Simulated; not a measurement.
A geometry from early in the relaxation of SiH4 on the (111) surface of silicon (2x1 π-bonded chains, buckling started the other way; a constructed slab, bottom: 4 H on 4 bottom sites), one in a cell of 52 Å², started at the site 'over Si at depth 1.3 Å'.

```yaml
crystal:
  lattice:
    - [7.73575, 0.00000, 0.00000]
    - [0.00000, 6.69935, 0.00000]
    - [0.00000, 0.00000, 31.00000]
  atoms:
    - { symbol: Si, position: [0.00000, 0.00000, 0.35909] }
    - { symbol: Si, position: [0.50000, 0.00000, 0.35909] }
    - { symbol: Si, position: [0.25000, 0.50000, 0.35909] }
    - { symbol: Si, position: [0.75000, 0.50000, 0.35909] }
    - { symbol: Si, position: [0.00000, 0.33333, 0.38456] }
    - { symbol: Si, position: [0.50000, 0.33333, 0.38456] }
    - { symbol: Si, position: [0.25000, 0.83333, 0.38456] }
    - { symbol: Si, position: [0.75000, 0.83333, 0.38456] }
    - { symbol: Si, position: [0.00000, 0.33718, 0.46036] }
    - { symbol: Si, position: [0.50000, 0.33718, 0.46036] }
    - { symbol: Si, position: [0.25000, 0.82915, 0.46124] }
    - { symbol: Si, position: [0.75000, 0.82915, 0.46124] }
    - { symbol: Si, position: [0.25000, 0.16598, 0.48307] }
    - { symbol: Si, position: [0.75000, 0.16598, 0.48307] }
    - { symbol: Si, position: [0.00000, 0.66697, 0.48922] }
    - { symbol: Si, position: [0.50000, 0.66697, 0.48922] }
    - { symbol: Si, position: [0.25000, 0.16478, 0.55788] }
    - { symbol: Si, position: [0.75000, 0.16478, 0.55788] }
    - { symbol: Si, position: [0.00000, 0.66551, 0.56753] }
    - { symbol: Si, position: [0.50000, 0.66551, 0.56753] }
    - { symbol: Si, position: [0.00000, 0.01223, 0.58651] }
    - { symbol: Si, position: [0.50000, 0.01223, 0.58651] }
    - { symbol: Si, position: [0.25000, 0.48623, 0.59004] }
    - { symbol: Si, position: [0.75000, 0.48623, 0.59004] }
    - { symbol: Si, position: [0.00000, 0.13023, 0.65930] }
    - { symbol: Si, position: [0.50000, 0.13023, 0.65930] }
    - { symbol: Si, position: [0.25000, 0.33737, 0.66151] }
    - { symbol: Si, position: [0.75000, 0.33737, 0.66151] }
    - { symbol: Si, position: [0.00000, 0.83527, 0.70252] }
    - { symbol: Si, position: [0.50000, 0.83527, 0.70252] }
    - { symbol: Si, position: [0.25000, 0.66701, 0.68496] }
    - { symbol: Si, position: [0.75000, 0.66701, 0.68496] }
    - { symbol: H, position: [0.00000, 0.00048, 0.31059] }
    - { symbol: H, position: [0.50000, 0.00048, 0.31059] }
    - { symbol: H, position: [0.25000, 0.49986, 0.31055] }
    - { symbol: H, position: [0.75000, 0.49986, 0.31055] }
    - { symbol: Si, position: [0.25000, 0.33737, 0.77220] }
    - { symbol: H, position: [0.43098, 0.33737, 0.75607] }
    - { symbol: H, position: [0.15951, 0.51835, 0.75607] }
    - { symbol: H, position: [0.15951, 0.15640, 0.75607] }
    - { symbol: H, position: [0.25000, 0.33737, 0.82027] }
```

Slab: 41 atoms, 12.2 Å thick at the start with caps and adatoms under the adsorbate (thin: gaps and levels are the slab's own); k 3x3x1, smearing 0.01 eV, dipole-corrected; one frame; no symmetry held; no spin, no spin-orbit, no U.

Task: Which of the free atoms feel forces over three tenths of the largest with PBE with D3(BJ) dispersion, and what are they? Held atoms (counted from 1): 1, 2, 3, 4, 5, 6, 7, 8, 9, 10, 11, 12, 13, 14, 15, 16, 33, 34, 35, 36.

Result: 

```csv
atom,Fx (eV/Å),Fy,Fz
Si37,0.14,-0.10,0.27
Si31,0.06,-0.03,-0.25
Si27,0.01,-0.01,-0.21
Si29,-0.13,0.14,-0.08
H39,-0.09,0.11,0.11
H40,-0.09,-0.12,-0.08
Si25,0.00,-0.03,-0.12
Si32,0.03,0.01,-0.11
H38,0.10,0.03,-0.02
Si26,-0.02,-0.01,-0.09
H41,0.00,-0.02,0.10
```
